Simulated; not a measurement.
# What biaxial strain +1.67 %, plane normal [111], relaxed out of plane does to InAs

Consider InAs in the zinc blende structure (space group F-43m, No. 216; a = 6.110 Å). Axes: x, y, z lie along the cube axes.

One thing is altered: tensile biaxial strain of 1.67 % in the plane normal to [111], as in epitaxy on a mismatched substrate; the out-of-plane cell vector and the atoms relax.

Computed with plane-wave PAW DFT at the r2SCAN level (unnamed code 500 eV), no spin-orbit coupling. Γ-centred 9×9×9 mesh, Fermi–Dirac width 0.05 eV.

The energy grows by 5.8 meV/atom and the pressure (mean of the normal stresses, compression positive) goes from zero to -1.3 GPa. The band gap along the path goes from 0.08 eV (direct at Γ) to 0.047 eV (indirect, with the valence-band maximum off Γ). This is not a plain narrowing: at Γ itself the separation of filled and empty levels grows to 0.175 eV, and the order of the levels there points to a band inversion, with the s-like conduction level fallen below the p-like valence levels and a p-like level left as the lowest empty one. The valley order (the lowest conduction-band minima on the path, energy above the VBM, named in the base's zone) goes from Γ 0.08 eV; L along ⟨111⟩ 1.25 eV to Γ 0.05 eV; L along [111] 0.90 eV; L along [1-1-1] 1.19 eV. The out-of-plane strain amounts to -0.97 % (rough).

Final structure (turned so that z lies along the plane normal):

```yaml
crystal:
  lattice:
    - [4.39226, 0.00000, 0.00000]
    - [2.19613, 3.80381, 0.00000]
    - [2.19613, -1.26794, 3.49319]
  atoms:
    - { symbol: In, position: [0.00281, 0.99859, 0.99578] }
    - { symbol: As, position: [0.49719, 0.25141, 0.75422] }
```

Cost of the whole job for the changed cell (relaxation, final SCF and bands): very roughly 110 core-seconds.

With so small a gap, meshes like the base's 9×9×9 leave anisotropic stresses uncertain by several tenths of a GPa, and small strain energies with them. Whether these cells are dynamically stable was not tested. The final runs are not spin-polarised. The strained cell's gap is no wider than the smearing, so it can't be told safely from zero. A zero or small gap of InAs can be the functional's error rather than a property of the material.
